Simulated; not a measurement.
# Carrier doping in CsPbF3

Base system: CsPbF₃ in the cubic perovskite structure (space group Pm-3m, No. 221).

```xyz
5
Lattice="4.8142 0.0000 0.0000 0.0000 4.8142 0.0000 0.0000 0.0000 4.8142" Properties=species:S:1:pos:R:3 pbc="T T T"
Cs     2.4071     2.4071     2.4071
Pb     0.0000     0.0000     0.0000
F      0.0000     2.4071     0.0000
F      2.4071     0.0000     0.0000
F      0.0000     0.0000     2.4071
```

Carriers are added at fixed cell with a uniform background; the Fermi–Dirac width is that of 300 K.

Calculations: PBEsol, scalar-relativistic without spin-orbit coupling.

Notes on the quantities. Fermi level from band edge: Fermi level relative to the doped band's edge (positive inside the band; to 0.05 eV).

| case | Fermi level from band edge | gap between the host's bands |
|---|---|---|
| undoped | – | 2.62 eV |
| electrons 2.0×10^21 cm⁻³ | +0.45 eV | 2.53 eV |
| electrons 3.0×10^21 cm⁻³ | +0.55 eV | 2.49 eV |
| electrons 5.0×10^21 cm⁻³ | +0.65 eV | 2.40 eV |
| holes 2.0×10^21 cm⁻³ | +0.95 eV | 2.83 eV |
| holes 3.0×10^21 cm⁻³ | +1.05 eV | 2.94 eV |
| holes 5.0×10^21 cm⁻³ | … | … |

**Question.** What belongs in the blanks?

**Answer.** 
- holes 5.0×10^21 cm⁻³, Fermi level from band edge: +1.35 eV
- holes 5.0×10^21 cm⁻³, gap between the host's bands: 3.14 eV

Carriers are added with a uniform compensating background; total energy and stress of such cells depend on the potential's zero and are not compared; many-body gap narrowing is missing at this level. With Pb present, leaving out spin-orbit coupling can change the band edges. Stability against distortions was not tested. Many cubic perovskites are stable only at high temperature; tilts and polar distortions were not tested.
